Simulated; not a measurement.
**AlSb: response to strain**

The reference is AlSb in the zinc blende structure (space group F-43m, No. 216; a = 6.2255 Å). Axes: x, y, z lie along the cube axes.

Strains are applied to the cell and any free atomic positions relax; under biaxial strain the out-of-plane vector relaxes too.

Level of theory: PBE (plane waves to 420 eV, PAW, scalar-relativistic without spin-orbit coupling).

Base values:

The band gap is 1.24 eV.

Question: The aim is a band gap between 0.66 eV and 0.71 eV. Which of these changes reaches it?
A. biaxial strain +4.28 %, plane normal [001], relaxed out of plane
B. tensor shear ε_yz = +1.20 %
C. uniaxial strain ε_yy = −1.06 %

Answer: A, biaxial strain +4.28 %, plane normal [001], relaxed out of plane. It gives 0.68 eV; tensor shear ε_yz = +1.20 % gives 1.05 eV; uniaxial strain ε_yy = −1.06 % gives 1.18 eV. Changes not listed may reach it too

Spin-orbit coupling, missing from the scalar runs, can matter with Sb. Gaps are Kohn–Sham eigenvalue differences; semilocal functionals usually give less than the measured gap. Stability against distortions was not tested.

The program is a first-principles code.
